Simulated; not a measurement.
Structures of equal composition on the (111)A surface of zinc-blende InP (In plane on top): 2x2 P adatom at H3; 2x2 P adatom at T1; 2x2 P adatom at T4. The slabs share one bottom face, and each structure is named by its start. These are constructed structures in small cells; real faces may alloy, dewet or reconstruct in larger ones, and not all known structures of the face are among them. Slabs of about 14 Å with all that they carry, Fermi-Dirac smearing of 0.025 eV. Bottom of the slabs: H caps on 3 of the 4 sites of the 2x2 cell, the fourth left bare. Relaxed from the named starts with such symmetry as they have, on meshes of like density; energies extrapolated to zero smearing; no spin-orbit coupling, no U. Spin-polarised runs, if any, are marked in brackets, and their order is one that fits the cell; the others ran without spin. Where a second, spin-polarised start was run, the lower counts.

Host crystal: zinc-blende InP, with a band gap (PBE, scalar-relativistic without spin-orbit coupling).

These are r2SCAN, at the PBE geometry (plane waves to 500 eV, PAW) values and carry that method's errors.

**Question.** Put the candidates in order of energy per 1x1 cell, lowest first, for r2SCAN, at the PBE geometry.

**Answer.** 2x2 P adatom at H3 (0.000 eV, gap 0.57 eV on the mesh), 2x2 P adatom at T1 (0.061 eV (2 In–P bonds formed), gap 0.52 eV on the mesh), 2x2 P adatom at T4 (0.153 eV, gap 0.71 eV on the mesh)
